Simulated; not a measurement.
## Response to strain in ZnS

Base system: ZnS in the wurtzite structure (space group P6_3mc, No. 186; a = 3.782 Å, c = 6.208 Å). Axes: x lies along a and z along c of the hexagonal cell.

Strains are applied to the cell and any free atomic positions relax.

Computed with PBEsol/PAW, scalar-relativistic without spin-orbit coupling.

Notes on the quantities. energy relative to the base: free energy F.

| change | energy relative to the base | shortest interatomic distance | band gap |
|---|---|---|---|
| base | 0 meV/atom | 4.383 bohr | 2.15 eV |
| tensor shear ε_xz = +1.33 % | +1.2 meV/atom | 4.376 bohr | 2.12 eV |
| tensor shear ε_xz = +0.33 % | +0.1 meV/atom | 4.381 bohr | 2.15 eV |
| tensor shear ε_xz = +1.00 % | +0.7 meV/atom | 4.377 bohr | 2.14 eV |
| tensor shear ε_xz = +0.67 % | +0.3 meV/atom | 4.379 bohr | 2.15 eV |
| tensor shear ε_xz = +2.00 % | +2.7 meV/atom | 4.373 bohr | 2.10 eV |
| tensor shear ε_xz = +1.67 % | +1.9 meV/atom | 4.374 bohr | 2.11 eV |

No phonon test of stability was made.
